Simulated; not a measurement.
Base system: AlRu in the CsCl type structure (space group Pm-3m, No. 221; a = 3.005 Å; relaxed with 0.1 eV smearing). Axes: x, y, z lie along the cube axes.

Structures relaxed with PBE, PAW, 420 eV (no SOC).

Base:

Simulated powder pattern, Cu Kα, λ = 1.54184 Å (kinematic, ideal powder, no thermal factors, no anomalous dispersion; the 14 strongest lines at most, above 2 %, up to 2θ = 90°):

```json
[
 {"2θ (°)": "29.73", "I/Imax (%)": "47", "hkl": "(100)"},
 {"2θ (°)": "42.55", "I/Imax (%)": "100", "hkl": "(110)"},
 {"2θ (°)": "52.77", "I/Imax (%)": "12", "hkl": "(111)"},
 {"2θ (°)": "61.74", "I/Imax (%)": "16", "hkl": "(200)"},
 {"2θ (°)": "70.02", "I/Imax (%)": "15", "hkl": "(210)"},
 {"2θ (°)": "77.87", "I/Imax (%)": "32", "hkl": "(211)"}
]
```

After one change:

Simulated powder pattern, Cu Kα, λ = 1.54184 Å (kinematic, ideal powder, no thermal factors, no anomalous dispersion; the 14 strongest lines at most, above 2 %, up to 2θ = 90°):

```json
[
 {"2θ (°)": "29.50", "I/Imax (%)": "91"},
 {"2θ (°)": "41.82", "I/Imax (%)": "100"},
 {"2θ (°)": "42.60", "I/Imax (%)": "95"},
 {"2θ (°)": "52.00", "I/Imax (%)": "18"},
 {"2θ (°)": "53.33", "I/Imax (%)": "5.4"},
 {"2θ (°)": "61.23", "I/Imax (%)": "31"},
 {"2θ (°)": "68.84", "I/Imax (%)": "15"},
 {"2θ (°)": "69.98", "I/Imax (%)": "14"},
 {"2θ (°)": "76.36", "I/Imax (%)": "16"},
 {"2θ (°)": "76.90", "I/Imax (%)": "31"},
 {"2θ (°)": "78.53", "I/Imax (%)": "15"}
]
```

Q: Name the change that was made.
(A) biaxial strain −1.25 %, plane normal [111], relaxed out of plane
(B) biaxial strain −2.50 %, plane normal [111], relaxed out of plane
(C) biaxial strain +1.25 %, plane normal [111], relaxed out of plane
(D) biaxial strain +1.67 %, plane normal [111], relaxed out of plane

A: D, biaxial strain +1.67 %, plane normal [111], relaxed out of plane. Its volume per atom is 13.88 Å³ against 13.57 Å³, and its space group is R-3m (No. 166).

No phonon test of stability was made. The final runs are not spin-polarised.
